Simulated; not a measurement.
How the equilibrium lattice constant a of ZnS (P3m1, No. 156, 40 atoms in the cell; start mp-557418; a measured phase of this formula has another space group) moves with the method

No measured value is used here.

```tsv
level (code)	value (Å)
LDA	___
PBEsol	3.786
r²SCAN	3.809
r²SCAN+rVV10	3.794
```

Problem. Some entries are withheld; supply them.

Solution. 
- LDA, value (Å): 3.743

Cutoffs differ between the levels. The program's density-functional and Hartree–Fock values are scalar-relativistic unless marked +SOC, with PAW data made under PBE.

A start named mp-… is a Materials Project structure, which need not be a measured phase.
